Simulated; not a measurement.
A structure of ZrO2 (polar orthorhombic (Pca2_1) start, 48-atom cell) (held in this type by symmetry, stable or not) off equilibrium:

```yaml
crystal:
  lattice:
    - [5.28340, 5.07467, 5.10111]
    - [-5.28340, 5.07467, -5.10111]
    - [-5.28340, 5.07467, 5.10111]
  atoms:
    - { symbol: Zr, position: [0.15025, 0.51302, 0.60421] }
    - { symbol: Zr, position: [0.15025, 0.01302, 0.10421] }
    - { symbol: Zr, position: [0.65025, 0.51302, 0.10421] }
    - { symbol: Zr, position: [0.65025, 0.01302, 0.60421] }
    - { symbol: Zr, position: [0.84975, 0.49554, 0.38723] }
    - { symbol: Zr, position: [0.84975, 0.99554, 0.88723] }
    - { symbol: Zr, position: [0.34975, 0.49554, 0.88723] }
    - { symbol: Zr, position: [0.34975, 0.99554, 0.38723] }
    - { symbol: Zr, position: [0.36723, 0.26302, 0.63723] }
    - { symbol: Zr, position: [0.36723, 0.76302, 0.13723] }
    - { symbol: Zr, position: [0.86723, 0.26302, 0.13723] }
    - { symbol: Zr, position: [0.86723, 0.76302, 0.63723] }
    - { symbol: Zr, position: [0.63277, 0.74554, 0.35421] }
    - { symbol: Zr, position: [0.63277, 0.24554, 0.85421] }
    - { symbol: Zr, position: [0.13277, 0.74554, 0.85421] }
    - { symbol: Zr, position: [0.13277, 0.24554, 0.35421] }
    - { symbol: O, position: [0.21961, 0.34604, 0.50570] }
    - { symbol: O, position: [0.21961, 0.84604, 0.00570] }
    - { symbol: O, position: [0.71961, 0.34604, 0.00570] }
    - { symbol: O, position: [0.71961, 0.84604, 0.50570] }
    - { symbol: O, position: [0.78039, 0.52469, 0.62357] }
    - { symbol: O, position: [0.78039, 0.02469, 0.12357] }
    - { symbol: O, position: [0.28039, 0.52469, 0.12357] }
    - { symbol: O, position: [0.28039, 0.02469, 0.62357] }
    - { symbol: O, position: [0.10174, 0.09604, 0.87357] }
    - { symbol: O, position: [0.10174, 0.59604, 0.37357] }
    - { symbol: O, position: [0.60174, 0.09604, 0.37357] }
    - { symbol: O, position: [0.60174, 0.59604, 0.87357] }
    - { symbol: O, position: [0.89826, 0.77469, 0.25570] }
    - { symbol: O, position: [0.89826, 0.27469, 0.75570] }
    - { symbol: O, position: [0.39826, 0.77469, 0.75570] }
    - { symbol: O, position: [0.39826, 0.27469, 0.25570] }
    - { symbol: O, position: [0.59704, 0.48391, 0.37917] }
    - { symbol: O, position: [0.59704, 0.98391, 0.87917] }
    - { symbol: O, position: [0.09704, 0.48391, 0.87917] }
    - { symbol: O, position: [0.09704, 0.98391, 0.37917] }
    - { symbol: O, position: [0.40296, 0.27379, 0.86312] }
    - { symbol: O, position: [0.40296, 0.77379, 0.36312] }
    - { symbol: O, position: [0.90296, 0.27379, 0.36312] }
    - { symbol: O, position: [0.90296, 0.77379, 0.86312] }
    - { symbol: O, position: [0.61309, 0.23392, 0.61312] }
    - { symbol: O, position: [0.61309, 0.73392, 0.11312] }
    - { symbol: O, position: [0.11309, 0.23392, 0.11312] }
    - { symbol: O, position: [0.11309, 0.73392, 0.61312] }
    - { symbol: O, position: [0.38691, 0.52379, 0.62917] }
    - { symbol: O, position: [0.38691, 0.02379, 0.12917] }
    - { symbol: O, position: [0.88691, 0.52379, 0.12917] }
    - { symbol: O, position: [0.88691, 0.02379, 0.62917] }
```

The numbers are results of PBE (plane waves to 420 eV, PAW), not measurements. Scalar-relativistic, without spin–orbit coupling. Its k-point mesh 3×3×3, Fermi–Dirac width 0.01 eV.

### Question
What forces act on the atoms (eV/Å, in the order given), and what is the pressure?

### Answer
| atom | Fx | Fy | Fz |
|---|---|---|---|
| Zr1 | -0.069 | -0.028 | 0.113 |
| Zr2 | -0.069 | -0.028 | 0.113 |
| Zr3 | -0.069 | -0.028 | 0.113 |
| Zr4 | -0.069 | -0.028 | 0.113 |
| Zr5 | 0.069 | 0.028 | 0.113 |
| Zr6 | 0.069 | 0.028 | 0.113 |
| Zr7 | 0.069 | 0.028 | 0.113 |
| Zr8 | 0.069 | 0.028 | 0.113 |
| Zr9 | 0.069 | -0.028 | 0.113 |
| Zr10 | 0.069 | -0.028 | 0.113 |
| Zr11 | 0.069 | -0.028 | 0.113 |
| Zr12 | 0.069 | -0.028 | 0.113 |
| Zr13 | -0.069 | 0.028 | 0.113 |
| Zr14 | -0.069 | 0.028 | 0.113 |
| Zr15 | -0.069 | 0.028 | 0.113 |
| Zr16 | -0.069 | 0.028 | 0.113 |
| O17 | 0.036 | -0.057 | -0.025 |
| O18 | 0.036 | -0.057 | -0.025 |
| O19 | 0.036 | -0.057 | -0.025 |
| O20 | 0.036 | -0.057 | -0.025 |
| O21 | -0.036 | 0.057 | -0.025 |
| O22 | -0.036 | 0.057 | -0.025 |
| O23 | -0.036 | 0.057 | -0.025 |
| O24 | -0.036 | 0.057 | -0.025 |
| O25 | -0.036 | -0.057 | -0.025 |
| O26 | -0.036 | -0.057 | -0.025 |
| O27 | -0.036 | -0.057 | -0.025 |
| O28 | -0.036 | -0.057 | -0.025 |
| O29 | 0.036 | 0.057 | -0.025 |
| O30 | 0.036 | 0.057 | -0.025 |
| O31 | 0.036 | 0.057 | -0.025 |
| O32 | 0.036 | 0.057 | -0.025 |
| O33 | -0.035 | 0.046 | -0.088 |
| O34 | -0.035 | 0.046 | -0.088 |
| O35 | -0.035 | 0.046 | -0.088 |
| O36 | -0.035 | 0.046 | -0.088 |
| O37 | 0.035 | -0.046 | -0.088 |
| O38 | 0.035 | -0.046 | -0.088 |
| O39 | 0.035 | -0.046 | -0.088 |
| O40 | 0.035 | -0.046 | -0.088 |
| O41 | 0.035 | 0.046 | -0.088 |
| O42 | 0.035 | 0.046 | -0.088 |
| O43 | 0.035 | 0.046 | -0.088 |
| O44 | 0.035 | 0.046 | -0.088 |
| O45 | -0.035 | -0.046 | -0.088 |
| O46 | -0.035 | -0.046 | -0.088 |
| O47 | -0.035 | -0.046 | -0.088 |
| O48 | -0.035 | -0.046 | -0.088 |

Pressure: 3.02 GPa.
